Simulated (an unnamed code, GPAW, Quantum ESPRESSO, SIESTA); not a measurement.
One structure in several programs: BaMg3 (Pmm2, 4 atoms in the cell)

Self-consistent single point.

```xyz
4
Lattice="3.6334 0.0000 0.0000 0.0000 5.1998 0.0000 0.0000 0.0000 6.7173" Properties=species:S:1:pos:R:3 pbc="T T T"
Ba     0.0000     0.0000     1.0703
Mg     1.8167     0.0000     4.4267
Mg     1.8167     2.5999     2.7235
Mg     0.0000     2.5999     5.2140
```

Shared settings, as the unnamed code writes them: kpoints.mp_grid.grid = 4 3 3; scf.occupations.method = gaussian; scf.occupations.width = 0.1 eV. Potentials and cutoffs stand in the table.

| code | model | pressure (GPa) | largest force (eV/Å) | cutoff |
|---|---|---|---|---|
| GPAW | LDA (Perdew-Wang 92), GPAW PAW datasets LDA (gpaw-data 1.0.1) | -1.21 | 0.106 | 850 eV |
| SIESTA | LDA PW92, numerical atomic orbitals DZP, PseudoDojo LDA standard norm-conserving potentials (rewritten from UPF to PSML) | 1.12 | 0.122 | grid 350 Ry |
| unnamed code | LDA (PW92), PAW files made with PBE | -1.29 | 0.110 | default |
| Quantum ESPRESSO | LDA (PZ), GBRV 1.5 ultrasoft (LDA) pseudopotentials | -1.29 | 0.110 | 40 Ry |

Size of the force on each atom (eV/Å): Sizes of forces hide their directions.

```json
[
 {"code": "GPAW", "Ba1": "0.096", "Mg2": "0.053", "Mg3": "0.063", "Mg4": "0.106"},
 {"code": "SIESTA", "Ba1": "0.122", "Mg2": "0.025", "Mg3": "0.042", "Mg4": "0.055"},
 {"code": "unnamed code", "Ba1": "0.088", "Mg2": "0.051", "Mg3": "0.072", "Mg4": "0.110"},
 {"code": "Quantum ESPRESSO", "Ba1": "0.091", "Mg2": "0.052", "Mg3": "0.071", "Mg4": "0.110"}
]
```

The spread over the programs that give each value: pressure within 2.41 GPa; largest force within 0.016 eV/Å.

SIESTA uses small atom-centred bases, whose incompleteness enters pressures, forces and empty levels differently from a plane-wave cutoff. The unnamed code's pressure is given at a fixed set of plane waves, as the other plane-wave codes print theirs. The same LDA comes in different parametrisations, which differ slightly. In the pressure, SIESTA (by 2.40) lies more than 1 GPa from the median of the plane-wave programs. In the force vectors, SIESTA (by 0.113) lies more than 0.08 eV/Å from the median of the plane-wave programs.

On the base mesh (7 5 4) the same programs gave: the unnamed code pressure -1.23 GPa; Quantum ESPRESSO pressure -1.22 GPa; GPAW pressure -1.14 GPa; SIESTA pressure 1.27 GPa. The forces above are not converged with the 4 3 3 mesh: on 7 5 4 the largest is 0.027 eV/Å in the unnamed code and 0.184 eV/Å in SIESTA. Close agreement between the plane-wave programs on the coarse mesh thus shows that they share its error, not that the forces are right.

The starting cell comes from a database of computed structures (which also holds hypothetical and non-ambient phases and stackings), without a prior relaxation at this level. Its lattice was rescaled by a random factor within 2.5 % of one.

Left out of this page: CP2K (unsound by tests on forces, stress, charge or solver warnings); Elk (not drawn, or without a comparable value).

Keys are those of the unnamed code.
